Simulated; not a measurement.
**Smallest direct gap on the k points sampled of MgSe (P6₃mc, No. 186; start mp-1018040; another space group than a measured phase of this formula) at several levels of theory**

No measured value is used here.

Task: Put these levels in order of the smallest direct gap on the k points sampled that they give for MgSe (P6₃mc, No. 186; start mp-1018040; another space group than a measured phase of this formula), smallest first: HSE06+SOC, PBEsol, r²SCAN, r²SCAN+SOC.

Result: PBEsol (2.52 eV), r²SCAN+SOC (3.27 eV), r²SCAN (3.37 eV), HSE06+SOC (3.54 eV)

Computed values are for a static lattice. Levels without +SOC have no spin–orbit coupling; where heavier elements are present it shifts gaps, mostly down, and can invert bands.  Values are at the PBEsol cell. Cutoffs and k meshes differ between the levels. The program's density-functional and Hartree–Fock values are scalar-relativistic unless marked +SOC, with PAW data made under PBE.

A start named mp-… is a Materials Project structure, which can be a computed phase never made.
